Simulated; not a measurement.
We consider BaF₂ (Pnma, No. 62, 12 atoms in the cell; start mp-555585; a measured phase of this formula has another space group), described by r²SCAN+rVV10 (PAW).

Run with plane-wave cutoff 560 eV, 6×8×4 k mesh (along the axes of the cell as run), Fermi–Dirac smearing 0.01 eV, scalar-relativistic PAW data made under PBE.

Cell (relaxed at this level):

```
CELL_PARAMETERS angstrom
      6.63272     0.00000     0.00000
      0.00000     4.01470     0.00000
      0.00000     0.00000     7.89848
ATOMIC_POSITIONS crystal
  Ba 0.24950 0.75000 0.11739
  Ba 0.75050 0.25000 0.88261
  Ba 0.25050 0.25000 0.61739
  Ba 0.74950 0.75000 0.38261
  F  0.03219 0.25000 0.32830
  F  0.96781 0.75000 0.67170
  F  0.46781 0.75000 0.82830
  F  0.53219 0.25000 0.17170
  F  0.64290 0.25000 0.56826
  F  0.35710 0.75000 0.43174
  F  0.85710 0.75000 0.06826
  F  0.14290 0.25000 0.93174
```

Problem. Predict the band gap.

Solution. 
- band gap: 7.72 eV

Spin–orbit coupling is not included.

A start named mp-… is a Materials Project structure, which need not be a measured phase.
